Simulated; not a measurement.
Base system: MgO in the rock salt structure (space group Fm-3m, No. 225; a = 4.2044 Å).

The other end (x = 1) is SrO in the rock salt structure (space group Fm-3m, No. 225): 17.17 Å³/atom, gap 3.80 eV.

The values are results of Kohn–Sham DFT with the r2SCAN functional, run with PAW and 500 eV plane waves, no SOC, not measurements.

Sr replaces a fraction x of Mg; each row is one arrangement (x, atoms in the cell, starting space group or random), fully relaxed.

One change was made to it. Results:

| quantity | base | after |
|---|---|---|
| deviation of the volume from the linear (Vegard-type) interpolation | – | +1.8 % |
| band gap | 5.68 eV | 4.13 eV |

Problem. What was done to the base?
A) x(Sr) = 0.333, 6 atoms, Immm
B) x(Sr) = 0.5, 8 atoms, I4_1/amd
C) x(Sr) = 0.25, 8 atoms, P4/mmm
D) x(Sr) = 0.75, 8 atoms, C2/m
E) x(Sr) = 0.75, 8 atoms, P4/mmm

Solution. A, x(Sr) = 0.333, 6 atoms, Immm. For comparison, the deviation of the volume from the linear in the other runs: x(Sr) = 0.5, 8 atoms, I4_1/amd gives +2.4 %; x(Sr) = 0.75, 8 atoms, C2/m gives +0.1 %; x(Sr) = 0.75, 8 atoms, P4/mmm gives +2.7 %; x(Sr) = 0.25, 8 atoms, P4/mmm gives +5.1 %.

Each cell is one ordered arrangement of few atoms, which overstates ordering effects compared with a random alloy. No phonon test of stability was made.
